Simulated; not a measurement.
**(MgS)7/(ZnS)7 zinc blende (110) superlattice on Si (MgS held in this type, which need not be the stable form)**

A (110) superlattice of 7 layers of MgS and 7 of ZnS (both in the zinc blende type), in-plane lattice that of Si; the cell holds Mg7S14Zn7 (MgS held in this type, which need not be the stable form). Offsets are the edge of ZnS less that of MgS.

Methods: PBE (plane waves to 420 eV, PAW); HSE06 (plane waves to 420 eV, PAW). Geometries and values that name no level are of the first. Scalar-relativistic, without spin–orbit coupling; PBE gaps are too small against experiment. Its k-point mesh 6×5×1, Fermi–Dirac width 0.01 eV. HSE06 ran on meshes of its own (5×4×5); its edges and gaps are taken over the mesh and over extra points off it, mostly where PBE has its edges.

```
Item                                                                                             Result
----------------------------------------------------------------------  -------------------------------
period                                                                                          28.08 Å
in-plane lattice vector                                                                         3.869 Å
strain of bulk MgS held on this lattice, in plane and along the normal  -3.98 and -4.05 %, then +3.97 %
strain of bulk ZnS held on this lattice, in plane and along the normal  +0.52 and +0.44 %, then -0.33 %
PBE gap of the superlattice over the mesh and listed points off it                              2.29 eV
valence offset, ZnS less MgS (PBE)                                                             +0.66 eV
valence offset, ZnS less MgS (HSE06 edges on the PBE line-up)                                  +0.66 eV
```

```
CELL_PARAMETERS angstrom
      3.86904     0.00000     0.00000
      0.00000     5.46735     0.00000
      0.00000     0.00000    28.07597
ATOMIC_POSITIONS crystal
  Mg 0.00000 0.99710 0.99847
  S  0.50000 0.26489 0.99827
  Mg 0.50000 0.49941 0.07295
  S  0.00000 0.76677 0.07331
  Mg 0.00000 0.99973 0.14782
  S  0.50000 0.26706 0.14767
  Mg 0.50000 0.49949 0.22235
  S  0.00000 0.76682 0.22235
  Mg 0.00000 0.99973 0.29688
  S  0.50000 0.26706 0.29702
  Mg 0.50000 0.49941 0.37174
  S  0.00000 0.76677 0.37139
  Mg 0.00000 0.99710 0.44623
  S  0.50000 0.26489 0.44642
  Zn 0.50000 0.49457 0.51747
  S  0.00000 0.74079 0.51802
  Zn 0.00000 0.99310 0.58594
  S  0.50000 0.24140 0.58550
  Zn 0.50000 0.49298 0.65391
  S  0.00000 0.74155 0.65413
  Zn 0.00000 0.99316 0.72235
  S  0.50000 0.24183 0.72235
  Zn 0.50000 0.49298 0.79079
  S  0.00000 0.74155 0.79057
  Zn 0.00000 0.99310 0.85875
  S  0.50000 0.24140 0.85919
  Zn 0.50000 0.49457 0.92723
  S  0.00000 0.74079 0.92667
```
